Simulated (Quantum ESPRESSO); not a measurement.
A working Quantum ESPRESSO input for CsPbI3 (Pm-3m, 5 atoms in the cell) (DFT, PBE, plane waves, PseudoDojo standard norm-conserving (PBE) pseudopotentials):

```fortran
&CONTROL
   calculation = 'scf',
   prefix = 'cspbi3',
   outdir = './tmp',
   pseudo_dir = './',
   tprnfor = .true.,
   tstress = .true.,
/
&SYSTEM
   ibrav = 0,
   nat = 5,
   ntyp = 3,
   ecutwfc = 70,
   occupations = 'fixed',
   nbnd = 30,
/
&ELECTRONS
   conv_thr = 1.0d-10,
/
ATOMIC_SPECIES
Cs   132.9055  Cs.upf
Pb   207.2000  Pb.upf
I    126.9045  I.upf
CELL_PARAMETERS {bohr}
  11.79781909     0.00000000     0.00000000
   0.00000000    11.79781909     0.00000000
   0.00000000     0.00000000    11.79781909
ATOMIC_POSITIONS {crystal}
Cs    0.50000000    0.50000000    0.50000000
Pb    0.00000000    0.00000000    0.00000000
I     0.00000000    0.00000000    0.50000000
I     0.50000000    0.00000000    0.00000000
I     0.00000000    0.50000000    0.00000000
K_POINTS {automatic}
3 3 3  0 0 0
```

The run converged in 9 iterations: free energy E − TS -3599.1542 eV; pressure 0.92 GPa. Each of these slips is then made, one at a time:

(1)
```diff
-   pseudo_dir = './',
+   pseudo_dir = './pseudo',
```

(2)
```diff
+   celldm(1) = 11.797819,
```

(3) The line moves from `&ELECTRONS` into `&SYSTEM`:
```diff
+   conv_thr = 1.0d-10,
-   conv_thr = 1.0d-10,
```

### Question
How does each altered input end?

### Answer

(1) A wrong folder for the potentials. The program stopped before any SCF iteration.
```
Error in routine readpp (1):
file ./pseudo/Cs.upf not found
```

(2) The cell or its scale given twice. The program stopped before any SCF iteration.
```
Error in routine cell_base_init (1):
lattice parameter specified twice
```

(3) A keyword in the wrong namelist. The program stopped before any SCF iteration.
```
Error in routine  read_namelists (1):
bad line in namelist &system: "   conv_thr = 1.0d-10," (error could be in the previous line)
```

The starting cell comes from a database of computed structures (which also holds hypothetical and non-ambient phases and stackings), without a prior relaxation at this level. Its lattice was rescaled by a random factor within 2.5 % of one.

Left out of this page: 4 runs of the series outside the window shown, repeating another row's setting, or not comparable.
